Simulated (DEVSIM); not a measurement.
Structure: illuminated InP p-on-n cell, one wavelength, at 300 K.

Layer 1 from the left is InP, thickness (μm) 0.780, Na (cm⁻³) 2e16, τn (s) 1.6e-8, τp (s) 2e-9, absorption coefficient (cm⁻¹) 16000. Layer 2 from the left is InP, thickness (μm) 4.70, Nd (cm⁻³) 5.1e15, τn (s) 3e-8, τp (s) 3e-8, absorption coefficient (cm⁻¹) 16000.

Left contact: ohmic, minority electron recombination velocity 10 cm/s. Right contact: ohmic, minority hole recombination velocity 2e5 cm/s. Voltage is applied to the left contact. Recombination: SRH at mid-gap, radiative, Auger. Light enters at the left, 6.7e16 photons cm⁻² s⁻¹, one pass, no reflection. Mobility is constant in doping.

This is a model device: material constants are rounded textbook-type values typed into the input, and sizes, dopings and lifetimes were drawn at random. Values at 300 K.

InP: gap (eV) 1.344, affinity (eV) 4.38, permittivity 12.5, Nc (cm⁻³) 5.7e17, Nv (cm⁻³) 1.1e19, μn (cm²/Vs) 5200, μp (cm²/Vs) 170, B (cm³/s) 1.2e-10, Cn (cm⁶/s) 9e-31, Cp (cm⁶/s) 9e-31.

Model (solved in DEVSIM): 1D drift-diffusion, Boltzmann statistics, complete ionisation; no tunnelling, impact ionisation, image-force lowering or self-heating.

Task: What does the simulation give for the short-circuit current, the potential step across the device at zero bias?

Result: short-circuit current 10.5 mA/cm²; potential step across the device at zero bias 1.059 V.
